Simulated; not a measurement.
Subject: the formation energy of SnSiGeC (Pmm2) from the elements. Reaction: C (graphite) + Si (diamond) + Ge (diamond) + Sn (white tin) → SnSiGeC (Pmm2). Negative: the products are lower in energy. The value is per atom of the solid.

SnSiGeC (Pmm2), 4 atoms in the cell; this is a structure built by hand that this text hasn't matched to a measured one, k-point mesh 10×10×8 on the run's own vectors.
```yaml
crystal:
  lattice:
    - [3.21806, 0.00000, 0.00000]
    - [0.00000, 3.98344, 0.00000]
    - [0.00000, 0.00000, 5.59036]
  atoms:
    - { symbol: C, position: [0.00000, 0.00000, 0.97402] }
    - { symbol: Si, position: [0.50000, 0.00000, 0.15282] }
    - { symbol: Ge, position: [0.50000, 0.50000, 0.39166] }
    - { symbol: Sn, position: [0.00000, 0.50000, 0.78179] }
```

C (graphite, P6₃/mmc), 4 atoms in the cell, k-point mesh 18×18×6 on the run's own vectors. Conventional cell: a = 2.465 Å, b = 2.465 Å, c = 6.742 Å, α = 90.00°, β = 90.00°, γ = 120.00°.

Si (diamond, Fd-3m), 2 atoms in the cell, k-point mesh 10×10×10 on the run's own vectors. Conventional cell: a = b = c = 5.421 Å, α = β = γ = 90.00°.

Ge (diamond, Fd-3m), 2 atoms in the cell, k-point mesh 10×10×10 on the run's own vectors. Conventional cell: a = 5.6998 Å, b = 5.6998 Å, c = 5.6998 Å, α = 90.00°, β = 90.00°, γ = 90.00°.

Sn (white tin, I4₁/amd), 2 atoms in the cell, k-point mesh 22×22×22 on the run's own vectors. Conventional cell: a = b = 5.863 Å, c = 3.168 Å, α = β = γ = 90.00°.

All numbers come from an electronic-structure code, plane waves with PAW, the program's default PAW set, cutoff 420 eV, 500 eV for r2SCAN. The structures are at rest with PBE+D3(BJ); other levels are single points on them. Neutral cells; Fermi-Dirac smearing of at most 0.10 eV in the solids, energies taken to zero width. The lattices are those relaxed with PBE+D3(BJ), so at other levels the solids can be strained, which adds to the spread. A dispersion term (D3(BJ), or D4 for r2SCAN) was computed beside these levels and is taken off wherever the name lacks it. No zero-point or thermal terms. Spin-orbit coupling is left out.

Question: What value does PBE give?

Answer: 0.45 eV/atom, for C (graphite) + Si (diamond) + Ge (diamond) + Sn (white tin) → SnSiGeC (Pmm2).

Question: What do the other levels give, and how wide is the spread?

Answer: 
| Level | value (eV/atom) | less PBE |
|---|---|---|
| PBE+D3(BJ) | 0.43 | -0.02 |
| r2SCAN+D4 | 0.43 | -0.02 |

The levels span 0.02 eV/atom, from PBE+D3(BJ) (0.43) to PBE (0.45).
